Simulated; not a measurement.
Antifluorite Rb2S was calculated with PBEsol-D3(BJ) (PAW).

The input as run:

Input:
```yaml
crystal:
  lattice:
    - [0.0, 3.7110182147, 3.7110182147]
    - [3.7110182147, 0.0, 3.7110182147]
    - [3.7110182147, 3.7110182147, 0.0]
  atoms:
    - { symbol: Rb, position: [0.25, 0.25, 0.25] }
    - { symbol: Rb, position: [0.75, 0.75, 0.75] }
    - { symbol: S, position: [0.0, 0.0, 0.0] }
basis:
  ecutwfc: 520
  ecutrho_ratio: 4
  xc_grid: 2
kpoints:
  mp_grid: { grid: [8, 8, 8] }
hamiltonian:
  xc: pbesol
  dispersion: d3bj
  pseudopotentials: { kind: paw }
scf:
  occupations: { method: fermi_dirac, width: 0.01 }
  convergence: { dr2_threshold: 0.0000000003 }
output:
  forces: true
  stress: true
  eigenvalues: true
```

Q: How many irreducible k-points, plane waves at Γ does the program set up, and what pressure does the run end with?

A: 29 irreducible k-points, 2733 plane waves at Γ; P = 0.91 GPa, so the cell is compressed on average and its volume would grow at this level.

Excerpt of the program's output:

```
Crystal: 3 atoms, lattice volume = 102.214 Å³
Basis set: ecut = 520 eV, 2733 PW (Γ), exchange–correlation on 80×80×80 points (8 copies of the dense FFT grid, shifted against one another)
Bands: 16, of which v1, the nominal top of the filled ones, is band 12 counted from 1 (11 counted from 0)
Symmetry: 48 space group operations
Space group: Fm-3m (ITA 225), of the structure as read, at distance tolerance 4.7e-5 Å
k-points: 29 of 512
Functional: x = pbesol(κ = 0.804, μ = 0.12345679012345678), c = pbesol(β = 0.046)
SCF iter   1: F=—  HF=-7322.677628 eV  |F-HF|=—  |Δ(HF+E_count)|=         —  Δρ=2.56e-3  dr2=1.26e-2
SCF iter   2: F=—  HF=-7322.675718 eV  |F-HF|=—  |Δ(HF+E_count)|=   1.91e-3  Δρ=1.16e-3  dr2=1.97e-3
  ...
SCF iter   6: F=—  HF=-7322.675299 eV  |F-HF|=—  |Δ(HF+E_count)|=   8.36e-7  Δρ=2.27e-6  dr2=6.71e-9
SCF iter   7: F=-7322.675299 eV  HF=-7322.675299 eV  |F-HF|=1.55e-11  |Δ(HF+E_count)|=   1.49e-8  Δρ=2.72e-7  dr2=1.25e-10
SCF 1 converged in 7 iterations: F = -7322.675299 eV  dr2 = 1.25e-10
SCF converged after 7 iterations
Free energy (F): -7322.675299 eV
Internal energy: -7322.675299 eV  (E = F + TS)
E sigma→0 (E₀):  -7322.675299 eV
Fermi energy:    5.211023 eV
--- Forces (eV/Å), atoms counted from 1 ---
  atom   1  Rb    -0.00000000     0.00000000     0.00000000
  atom   2  Rb     0.00000000    -0.00000000     0.00000000
  atom   3  S     -0.00000000     0.00000000     0.00000000
--- Stress (GPa, compression-positive) ---
        0.906088       0.000000      -0.000000
        0.000000       0.906088      -0.000000
       -0.000000      -0.000000       0.906088
  P = ⅓ Tr σ = 0.9061 GPa (9.061 kbar)
```

The cell is one volume of an energy–volume scan, off the minimum.

The PAW data were made under PBE.

Note: the volume lies 9 % below that of the published cell.
